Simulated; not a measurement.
## Smallest direct gap on the k points sampled of InSbO4 (model structure, started from the BPO4 type, I-4, No. 82, 6 atoms in the cell) at several levels of theory

No measured value is used here.

```tsv
level (code)	value (eV)
LDA	2.26
PBE+SOC	2.41
PBEsol+SOC	2.38
r²SCAN+SOC	?
dielectric-dependent PBEsol hybrid	5.45
HSE06+SOC	?
PBE0	4.67
```

Complete the blanks.


- r²SCAN+SOC, value (eV): 2.89
- HSE06+SOC, value (eV): 3.94

At these levels the smallest gap is indirect and lower: LDA 2.21, PBEsol+SOC 2.33 eV. Computed values are for a static lattice. Spin–orbit coupling is included only where a level's name says +SOC; with heavier elements it mostly lowers gaps and can invert bands.  The dielectric-dependent PBEsol hybrid took an exact-exchange fraction of 0.336 (1/ε∞ as computed). Values are at the PBEsol cell. Cutoffs and k meshes differ between the levels. The program's density-functional and Hartree–Fock values are scalar-relativistic unless marked +SOC, with PAW data made under PBE.

A model structure was made by putting elements into a prototype or built by hand; it is no filed structure, need not be a known phase, and can be a saddle point held by its symmetry.
